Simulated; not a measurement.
**O vacancy (broken-bond start) in beta Ga2O3**

These are PBE, PAW (plane waves to 420 eV) values and carry that method's errors. The supercell holds 120 host sites (1×3×2 repeats of a cell of 20 atoms), with a 2×2×2 shifted k-point sampling for the final energies. Sites at the start: the O(1) site (threefold coordinated, with one tetrahedral and two octahedral Ga neighbours); a neighbour pushed 0.95 Å away from the vacancy. Charged cells carry a point-charge image correction with potential alignment at far atoms. Dielectric constants: PBE linear response of the host. Host gap at this level: 2.01 eV. Finite-size and sampling errors can reach tenths of an eV here. PBE underestimates the host's gap, which shifts levels and can delocalise carriers. Spin–orbit coupling is left out. Each state is the lowest found from its start.

Formation energies E_f are given with the Fermi level at the valence-band maximum. Chemical conditions: Ga-rich (Δμ(O) = -3.04 eV; only phases computed here count, gases as isolated molecules at 0 K); O-rich (Δμ(O) = 0.00 eV; only phases computed here count, gases as isolated molecules at 0 K). Reference phases: O: O2 molecule in a box.

Charges with a result: +2, +1, 0. Others weren't obtained, and one of them could lie lower, also by skipping a charge.

| charge | moment (μB) | point group | largest move off a lattice site (Å) | image correction with alignment (eV) | E_f, Ga-rich (eV) | E_f, O-rich (eV) |
|---|---|---|---|---|---|---|
| +2 | not spin-polarised | Cs | 0.99 | 0.36 | -2.23 | 0.80 |
| +1* | 1.0 | Cs | 0.21 | – | – | – |
| 0 | not spin-polarised | Cs | 0.33 | – | 1.22 | 4.26 |

* At this level the carrier isn't localised at the defect: at charge +1 electrons occupy the conduction band. Such a state is shallow or no state of the defect, and this cell gives it no level.

Point groups are those of the whole cell at tolerances of 0.03 and 0.1 Å ("near" where only the looser one holds); none is given for unsettled states.

Flagged in the runs: a host whose relaxation on this sampling wasn't shown to rest.
